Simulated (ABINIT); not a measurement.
A self-consistent single point of CaC2 (I4mm, 3 atoms in the cell) with ABINIT

Method of the run: PBEsol, norm-conserving pseudopotentials (PseudoDojo nc-sr-04 PBEsol standard) (plane waves; ABINIT 10.0.3).

This input was run:

```
# CaC2, PseudoDojo nc-sr-04 PBEsol standard
pp_dirpath "./"
pseudos "Ca.upf, C.upf"
acell 7.9983312356 7.9983312356 7.9983312356
rprim
        -0.4592924044    0.4592924044    0.7603295171
         0.4592924044   -0.4592924044    0.7603295171
         0.4592924044    0.4592924044   -0.7603295171
natom 3
ntypat 2
znucl 20 6
typat 1 2 2
xred
         0.0077690000    0.0077690000    0.0000000000
         0.5978900000    0.5978900000    0.0000000000
         0.4021100000    0.4021100000    0.0000000000
ecut 1116 eV
ixc -116133
occopt 3
tsmear 0.00183747
nband 14
kptopt 1
ngkpt 4 4 4
nshiftk 1
shiftk 0 0 0
nstep 50
tolvrs 1.0e-11
prtwf 0
prtden 0
prtvol 1
enunit 2
```

The program printed (abridged):

```
 Symmetries : space group I4 m m (#107); Bravais tI (body-center tetrag.)

 -outvars: echo values of preprocessed input variables --------
            acell      7.9983312356E+00  7.9983312356E+00  7.9983312356E+00 Bohr
             ecut      4.10122471E+01 Hartree
           enunit           2
              ixc     -116133
         kptrlatt        4    0    0      0    4    0      0    0    4
          kptrlen      2.93885823E+01
            natom           3
            nband          14
            ngfft          48      48      48
             nkpt          13
            nstep          50
             nsym           8
           ntypat           2
           occopt           3
            rprim     -4.5929240440E-01  4.5929240440E-01  7.6032951710E-01
                       4.5929240440E-01 -4.5929240440E-01  7.6032951710E-01
                       4.5929240440E-01  4.5929240440E-01 -7.6032951710E-01
          spgroup         107
           tolvrs      1.00000000E-11
           tsmear      1.83747000E-03 Hartree
            typat      1  2  2
             xred      7.7690000000E-03  7.7690000000E-03  0.0000000000E+00
                       5.9789000000E-01  5.9789000000E-01  0.0000000000E+00
                       4.0211000000E-01  4.0211000000E-01  0.0000000000E+00
            znucl       20.00000    6.00000

== DATASET  1 ==================================================================

 Real(R)+Recip(G) space primitive vectors, cartesian coordinates (Bohr,Bohr^-1):
 R(1)= -3.6735728  3.6735728  6.0813673  G(1)=  0.0000000  0.1361073  0.0822184
 R(2)=  3.6735728 -3.6735728  6.0813673  G(2)=  0.1361073  0.0000000  0.0822184
 R(3)=  3.6735728  3.6735728 -6.0813673  G(3)=  0.1361073  0.1361073  0.0000000
 Unit cell volume ucvol=  3.2827554E+02 bohr^3
 Angles (23,13,12)=  1.25317086E+02  1.25317086E+02  8.10134880E+01 degrees

 getcut: wavevector=  0.0000  0.0000  0.0000  ngfft=  48  48  48
         ecut(hartree)=     41.012   => boxcut(ratio)=   2.08183

12 -116133 2 -1 1746                          pspcod,pspxc,lmax,lloc,mmax
     nproj     2     2     2

12 -116133 1 -1 1248                          pspcod,pspxc,lmax,lloc,mmax
     nproj     2     2     0

   3.80855507E+02                                ecore*ucvol(ha*bohr**3)

_setup2: Arith. and geom. avg. npw (full set) are    4118.484    4118.466

--- !BeginCycle
solver: {iscf: 7, nstep: 50, nline: 4, wfoptalg: 0, }
tolerances: {tolvrs: 1.00E-11, }
...

     iter   Etot(hartree)      deltaE(h)  residm     vres2
 ETOT  1  -50.515525477991    -5.052E+01 6.206E-02 1.053E+03
 ETOT  2  -50.621552389382    -1.060E-01 6.210E-02 2.021E+02
 ETOT  3  -50.643334086181    -2.178E-02 1.003E-02 2.083E+00
 ETOT  4  -50.643501334269    -1.672E-04 4.474E-03 8.192E-01
 ETOT  5  -50.643603973772    -1.026E-04 2.592E-03 4.608E-02
 ETOT  6  -50.643609893166    -5.919E-06 2.235E-03 3.986E-04
 ETOT  7  -50.643609920922    -2.776E-08 1.462E-03 2.324E-05
 ETOT  8  -50.643609922372    -1.451E-09 9.570E-04 1.855E-06
 ETOT  9  -50.643609922579    -2.074E-10 5.086E-04 5.985E-08
 ETOT 10  -50.643609922590    -1.041E-11 3.232E-04 3.206E-09
 ETOT 11  -50.643609922590    -4.974E-14 1.510E-04 5.079E-11
 ETOT 12  -50.643609922590     3.126E-13 9.480E-05 1.701E-12

 At SCF step   12       vres2   =  1.70E-12 < tolvrs=  1.00E-11 =>converged.

 Cartesian components of stress tensor (hartree/bohr^3)
  sigma(1 1)=  8.26240782E-05  sigma(3 2)=  0.00000000E+00
  sigma(2 2)=  8.26240782E-05  sigma(3 1)=  0.00000000E+00
  sigma(3 3)=  8.63740502E-05  sigma(2 1)=  0.00000000E+00

 ----iterations are completed or convergence reached----

 reduced coordinates (array xred) for    3 atoms
       0.007769000000      0.007769000000      0.000000000000
       0.597890000000      0.597890000000      0.000000000000
       0.402110000000      0.402110000000      0.000000000000
 cartesian forces (eV/Angstrom) at end:
    1     -0.00000000000000    -0.00000000000000    -0.21489415444877
    2      0.00000000000000     0.00000000000000     0.41085924037845
    3      0.00000000000000    -0.00000000000000    -0.19596508592969
 frms,max,avg= 1.6779191E-01 4.1085924E-01   0.000E+00  0.000E+00  2.175E-07 e/A
 length scales=  7.998331235600  7.998331235600  7.998331235600 bohr
              =  4.232534596633  4.232534596633  4.232534596633 angstroms
 Fermi (or HOMO) energy (hartree) =   0.13388   Average Vxc (hartree)=  -0.35357
 Eigenvalues (hartree) for nkpt=  13  k points:
 kpt#   1, nband= 14, wtk=  0.01563, kpt=  0.0000  0.0000  0.0000 (reduced coord)
  -1.31671   -0.62154   -0.62154   -0.61735   -0.35963    0.01327    0.02890    0.07599
   0.07599    0.22825    0.22825    0.26970    0.29924    0.32621
      occupation numbers for kpt#   1
   2.00000    2.00000    2.00000    2.00000    2.00000    2.00000    2.00000    2.00000
   2.00000    0.00000    0.00000    0.00000    0.00000    0.00000
 prteigrs : prtvol=0 or 1, do not print more k-points.

 Fermi (or HOMO) energy (eV) =   3.64317   Average Vxc (eV)=  -9.62123
 Eigenvalues (   eV  ) for nkpt=  13  k points:
 kpt#   1, nband= 14, wtk=  0.01563, kpt=  0.0000  0.0000  0.0000 (reduced coord)
 -35.82961  -16.91305  -16.91305  -16.79893   -9.78602    0.36120    0.78648    2.06790
   2.06790    6.21108    6.21108    7.33900    8.14269    8.87671
 prteigrs : prtvol=0 or 1, do not print more k-points.

--- !EnergyTerms
comment             : Components of total free energy in Hartree
kinetic             :  2.11188040296052E+01
hartree             :  1.05681872591134E+01
xc                  : -1.14050866861197E+01
Ewald energy        : -3.44837456249223E+01
psp_core            :  1.16017022302176E+00
local_psp           : -4.04366068198010E+01
non_local_psp       :  2.83466770562447E+00
internal            : -5.06436099134781E+01
'-kT*entropy'       : -9.11154266416895E-09
total_energy        : -5.06436099225896E+01
total_energy_eV     : -1.37808270965969E+03
band_energy         : -6.79864283892173E+00
...

-Cartesian components of stress tensor (GPa)         [Pressure= -2.4677E+00 GPa]
- sigma(1 1)=  2.43088390E+00  sigma(3 2)=  0.00000000E+00
- sigma(2 2)=  2.43088390E+00  sigma(3 1)=  0.00000000E+00
- sigma(3 3)=  2.54121186E+00  sigma(2 1)=  0.00000000E+00

 Calculation completed.
```

The run converged in 12 iterations.

The starting cell comes from a database of computed structures (which also holds hypothetical and non-ambient phases and stackings), without a prior relaxation at this level. Its lattice was rescaled by up to half a per cent. One atom was moved a little off its site on purpose.
